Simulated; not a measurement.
Substrate model: C(111) 1x1 surface, 12 top atoms, 3 bilayers, bottom bilayer H-capped and fixed, every top atom capped by H; cell 7.5 x 8.7 Å; about 5 Å thick over the host's atoms, 36 atoms held. The numbers are results of PBE-D3(BJ) (plane waves to 420 eV, PAW), not measurements. Sampling: 2x1x1 k points. The slab states were run without spin polarisation. Results hold for this slab, coverage and mesh. All energies are electronic energies at 0 K, without vibrations. Each state was relaxed from one prepared geometry.

One TMB a cell is brought to C(111):H. Relaxed result near the molecule:

```
atom    x (Å)   y (Å)   z (Å)
------  -----  ------  ------
H(15)   1.255   2.174   7.816
H(30)   0.000   4.353   7.819
H(31)   1.257   6.531   7.819
H(46)   2.515  -0.003   7.819
H(47)   3.772   2.175   7.817
H(62)   2.513   4.352   7.816
H(63)   3.776   6.534   7.816
H(79)   6.289   2.176   7.818
H(94)   5.030   4.354   7.816
B(a0)   3.347   4.048  10.649
C(a1)   3.077   5.583  10.843
H(a2)   3.890   6.134  11.337
H(a3)   3.006   6.006   9.821
H(a4)   2.120   5.820  11.328
C(a5)   2.132   3.052  10.564
H(a6)   1.212   3.504  10.165
H(a7)   2.337   2.115  10.030
H(a8)   1.891   2.768  11.607
C(a9)   4.827   3.513  10.601
H(a10)  4.965   2.589  10.024
H(a11)  5.565   4.260  10.274
H(a12)  5.098   3.266  11.646
```

Task: What is the adsorption energy against the free TMB and the slab before, and how much of it is dispersion?

Result: -0.34 eV (negative: bound); the D3 term gives -0.39 eV of it. Its closest contacts to the rest of the cell: H(a3)...H(63) 2.21 Å, H(a7)...H(15) 2.46 Å, H(a11)...H(94) 2.52 Å.

Here TMB is trimethylboron.
